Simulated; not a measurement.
**AlAs, response to strain**

Consider AlAs in the zinc blende structure (space group F-43m, No. 216).

```
AlAs
1.0
    0.00000     2.86406     2.86406
    2.86406     0.00000     2.86406
    2.86406     2.86406     0.00000
As Al
1 1
Direct
  0.75000   0.75000   0.75000
  0.00000   0.00000   0.00000
```

Cartesian axes are those of the cell as printed.

Strains are applied to the cell and any free atomic positions relax; under biaxial strain the out-of-plane vector relaxes too; under stress the whole cell relaxes.

Computed with an electronic-structure code, PBE, PAW, cutoff 420 eV, no spin-orbit coupling, earlier PAW set.

| case | smallest direct gap | volume per atom | gap character |
|---|---|---|---|
| base | 1.78 eV | 23.49 Å³ | indirect, Γ → X |
| biaxial strain +1.20 %, plane normal [001], relaxed out of plane | 1.61 eV | [?] | indirect, Γ → M |
| isotropic strain −4.93 % | 3.01 eV | 20.19 Å³ | indirect, Γ → X |
| isotropic strain +1.67 % | – | 24.69 Å³ | direct at Γ |
| isotropic strain +3.11 % | – | 25.75 Å³ | direct at Γ |
| uniaxial strain ε_xx = −1.28 % | 1.84 eV | 23.19 Å³ | indirect, Γ → M |
| uniaxial strain ε_yy = −0.81 % | 1.82 eV | 23.30 Å³ | indirect, Γ → M |
| uniaxial stress, 3 GPa tension along z | [?] | 23.84 Å³ | indirect, Γ → X |
| tensor shear ε_yz = +2.77 % | 1.46 eV | 23.48 Å³ | indirect, Γ → X |
| tensor shear ε_xy = +1.77 % | 1.60 eV | 23.49 Å³ | indirect, Γ → X |

Problem. Complete the table.

Solution. 
- biaxial strain +1.20 %, plane normal [001], relaxed out of plane, volume per atom: 23.79 Å³
- uniaxial stress, 3 GPa tension along z, smallest direct gap: 1.56 eV

Stability under load was not tested beyond the relaxation. Labels are those of the standard path for the cell's own space group.
